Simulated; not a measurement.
## A computed series for LiH: response to strain

Take LiH in the rock salt structure (space group Fm-3m, No. 225; a = 4.007 Å) as the base. Axes: x, y, z lie along the cube axes.

Strains are applied to the cell and any free atomic positions relax; under stress the whole cell relaxes.

The values are results of PBE (PAW, no spin-orbit coupling), earlier PAW set, not measurements.

Problem. Only one of these has a direct gap. Which?
A) strain tensor (xx, yy, zz, yz, xz, xy) = (+1.62, −0.14, +0.94, −1.84, −0.19, −0.78) %
B) isotropic strain +3.85 %
C) uniaxial stress, 5 GPa compression along x

Solution. B, isotropic strain +3.85 %. Computed: strain tensor (xx, yy, zz, yz, xz, xy) = (+1.62, −0.14, +0.94, −1.84, −0.19, −0.78) %: indirect, V → U; isotropic strain +3.85 %: direct at X; uniaxial stress, 5 GPa compression along x: indirect, M → X

Stability under load was not tested beyond the relaxation. k-point labels follow each cell's own Brillouin zone.
